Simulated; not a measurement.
System: spinel ZnAl₂O₄. Method: PBE (plane waves, PAW).

Numerical settings: plane-wave cutoff 520 eV, 8×8×8 k mesh, Fermi–Dirac smearing 0.01 eV, scalar-relativistic PAW data made under PBE.

On both sides of the equilibrium volume: at 9.551 Å³/atom the pressure is 3.97 GPa and the direct gap at Γ 4.012 eV; at 9.940 Å³/atom they are -3.58 GPa and 3.717 eV. The fitted bulk modulus is 188 GPa.

Problem. Work out the volume deformation potential of this gap and its pressure coefficient, in two ways.

Solution. a_V = dE_g/d ln V = (3.717 − 4.012)/ln(9.940/9.551) = -7.39 eV. Since dP = −B d ln V, dE_g/dP = −a_V/B = 39 meV/GPa. Straight from the pressures: (4.012 − 3.717)/(3.97 − (-3.58)) = 39 meV/GPa. At this level and over this range the gap at Γ widens under pressure.
